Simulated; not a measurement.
A computed series for GaAs: carrier doping

Base system: GaAs in the zinc blende structure (space group F-43m, No. 216; a = 5.6594 Å).

Carriers are added at fixed cell with a uniform background; the Fermi–Dirac width is that of 300 K.

Computed with PBEsol, PAW, 420 eV (without spin-orbit coupling), earlier PAW set.

Candidates:
(a) electrons 5.0×10^20 cm⁻³
(b) electrons 3.0×10^21 cm⁻³
(c) holes 2.0×10^21 cm⁻³

Notes on the quantities. Fermi level from band edge: Fermi level relative to the doped band's edge (positive inside the band; to 0.05 eV).

Task: Order them by Fermi level from band edge, highest first.

Result: (b) electrons 3.0×10^21 cm⁻³ (+1.10 eV), (a) electrons 5.0×10^20 cm⁻³ (+0.75 eV), (c) holes 2.0×10^21 cm⁻³ (+0.40 eV)

Charged cell with a jellium background: band edges are those of the host's band count, energies are not comparable with the neutral cell, and many-body gap narrowing is missing. Stability against distortions was not tested.
